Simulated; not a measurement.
Consider RbCaH3 in the cubic perovskite structure (space group Pm-3m, No. 221).

```xyz
5
Lattice="4.4716 0.0000 0.0000 0.0000 4.4716 0.0000 0.0000 0.0000 4.4716" Properties=species:S:1:pos:R:3 pbc="T T T"
Rb     0.0000     0.0000     0.0000
Ca     2.2358     2.2358     2.2358
H      2.2358     0.0000     2.2358
H      0.0000     2.2358     2.2358
H      2.2358     2.2358     0.0000
```

Levels (PAW): PBEsol (420 eV, spin-orbit coupling left out); r2SCAN (500 eV, without spin-orbit coupling); HSE06 (420 eV, no spin-orbit coupling).

At the geometry relaxed with PBEsol, these levels gave the following band gaps, in shuffled order: (a) 3.05 eV, (b) 3.75 eV, (c) 4.44 eV.

Match each gap to its level.

(a) PBEsol; (b) r2SCAN; (c) HSE06.

Single points use the geometry relaxed with PBEsol. HSE06 was sampled on its mesh, a few special points and the semilocal edge points, so its gap is an upper bound. Whether these cells are dynamically stable was not tested. Many cubic perovskites are stable only at high temperature; tilts and polar distortions were not tested.
